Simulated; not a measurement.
Substrate model: alpha-Al2O3(0001), fully hydroxylated, (sqrt3 x sqrt3)R30 cell, 3 oxygen layers, lowest OH layer fixed; cell 8.3 x 8.3 Å at 120°; about 4 Å thick over its heavy atoms, 18 atoms held. The numbers are results of PBE-D3(BJ) (plane waves to 420 eV, PAW), not measurements. k mesh 1 x 1 x 1. The slab states were run without spin polarisation. No spin-orbit coupling. Results hold for this slab, coverage and mesh. No zero-point or entropy terms are included.

Step: the surface fragment of TMI exchanges a second ligand with a neighbouring O-H group, starting from the surface left by an earlier step (TMI exchanges a ligand with a surface O-H group and alkane forms), after CH4 has left. Start, atoms near the reaction:…

```
atom     x (Å)  y (Å)   z (Å)
------  ------  -----  ------
O(0)     0.789  1.269   6.210
O(1)    -1.665  2.811   6.158
O(3)    -3.846  4.209   6.215
O(4)     0.877  4.181   6.171
O(5)    -1.562  0.073   6.196
O(6)    -1.573  5.436   6.203
O(7)    -4.006  1.418   6.234
Al(9)   -2.403  1.404   5.267
Al(11)  -0.014  5.509   5.278
Al(13)  -2.416  4.153   4.997
O(15)   -0.905  1.363   4.019
O(16)   -3.134  2.664   4.015
O(19)   -0.750  4.239   4.020
H(48)    0.939  0.876   7.081
H(49)   -0.689  2.785   6.207
H(52)    1.292  4.340   7.028
H(53)   -1.312  0.396   7.071
H(54)   -1.562  4.952   7.039
H(55)   -4.557  2.159   5.897
In(a0)  -3.755  3.113   7.976
C(a5)   -5.662  3.017   9.083
H(a6)   -6.345  3.852   8.869
H(a7)   -6.194  2.075   8.892
H(a8)   -5.439  3.057  10.157
C(a9)   -1.951  2.960   9.193
H(a10)  -1.114  3.521   8.763
H(a11)  -2.147  3.308  10.215
H(a12)  -1.650  1.905   9.242
```

An image on its path:

```
atom     x (Å)  y (Å)   z (Å)
------  ------  -----  ------
O(0)     0.808  1.220   6.256
O(1)    -1.742  2.771   6.171
O(3)    -3.846  4.190   6.216
O(4)     0.863  4.159   6.176
O(5)    -1.546  0.079   6.218
O(6)    -1.567  5.410   6.205
O(7)    -4.012  1.348   6.180
Al(9)   -2.420  1.359   5.238
Al(11)  -0.004  5.498   5.278
Al(13)  -2.429  4.152   4.972
O(15)   -0.903  1.359   4.025
O(16)   -3.128  2.656   4.005
O(19)   -0.758  4.230   4.023
H(48)    1.047  0.671   7.019
H(49)   -0.810  2.805   6.451
H(52)    1.284  4.351   7.026
H(53)   -1.221  0.520   7.016
H(54)   -1.482  4.966   7.062
H(55)   -4.530  2.157   5.987
In(a0)  -3.225  3.210   7.965
C(a5)   -4.652  2.651   9.515
H(a6)   -5.484  3.358   9.604
H(a7)   -5.045  1.638   9.383
H(a8)   -4.062  2.684  10.441
C(a9)   -1.222  3.324   8.962
H(a10)  -0.317  3.192   8.353
H(a11)  -1.099  4.228   9.569
H(a12)  -1.267  2.470   9.655
```

**Question.** Which atoms feel the largest forces, and does the image come before the top or after it?

**Answer.** 
```json
[
 {"atom": "H(49)", "Fx": "0.20", "Fy": "-0.06", "Fz (eV/Å)": "-0.36"},
 {"atom": "H(a10)", "Fx": "-0.15", "Fy": "0.07", "Fz (eV/Å)": "-0.06"},
 {"atom": "In(a0)", "Fx": "0.10", "Fy": "0.09", "Fz (eV/Å)": "0.10"}
]
```
The image lies before the top, +0.35 eV over the start.

Here TMI is trimethylindium.
